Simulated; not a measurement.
# tetragonal WSi2 (1 1 0) on zinc-blende GaSb (1 1 1) (film strained to the substrate, started from cuts of the bulks and a machine-learned relaxation)

A periodic stack without vacuum, tetragonal WSi2 (1 1 0) on zinc-blende GaSb (1 1 1) (film strained to the substrate, started from cuts of the bulks and a machine-learned relaxation): substrate slab Ga4Sb4, film Si8W4, surface cells [[0, -1], [1, -1]] and [[-1, -1], [0, -1]], film strained by -3.8 and -3.3 %, outermost planes Ga/Sb and SiW/SiW as cut, which need not be the usual terminations and can put a slab off its formula.

The start was prepared with a machine-learned potential, and the result is one local minimum, with the in-plane cell held and forces under 0.04 eV/Å; the film can end far from its bulk form.

Method: PBE (plane waves to 420 eV, PAW). Scalar-relativistic, without spin–orbit coupling; the runs are not spin-polarised. Its k-point mesh 8×8×1, Fermi–Dirac width 0.05 eV.

The interface area is 16.7 Å². The period is 24.29 Å and the gaps between the outermost planes at the two interfaces is 2.73 and 2.51 Å. The Ga–W contacts across the interfaces within 1.22 times the sum of covalent radii is 1, mean 2.65 Å and the Sb–W contacts across the interfaces within 1.22 times the sum of covalent radii is 1, mean 2.78 Å. The slope of the mean potential energy in the substrate comes out as -3.1 MV/cm × e. It belongs to this thin slab of four Ga–Sb bilayers between two unlike interfaces, and PBE gives bulk GaSb no gap, though it is a semiconductor, so it is not the field of a real depletion layer.

```xyz
20
Lattice="4.3924 -0.0022 0.0725 2.1951 3.7990 0.2327 -1.4345 1.8632 24.4011" Properties=species:S:1:pos:R:3 pbc="T T T"
Ga     4.2168     1.0296     1.3196
Ga     1.9693     2.0891     5.1538
Ga     4.1066     3.1689     8.8501
Ga    -0.3345     0.4513    12.2236
Sb     2.0050     2.2356     2.4957
Sb     4.1493     3.3076     6.1726
Sb     4.0926     0.5886     9.6286
Sb     1.8416     1.6668    13.3520
Si     3.9893     2.7971    16.1756
Si     1.8244     4.0444    16.2295
Si     0.6701     4.5689    18.5481
Si     0.6755     2.0335    18.4082
Si    -0.4637     2.5461    20.7760
Si     1.7345     3.8110    20.8671
Si     0.5763     4.3347    23.2125
Si     0.6171     1.7754    23.1111
W      4.0028     5.3182    16.3657
W      2.8695     3.2993    18.5263
W      3.9290     5.0798    20.9259
W      2.7958     3.0598    23.0783
```
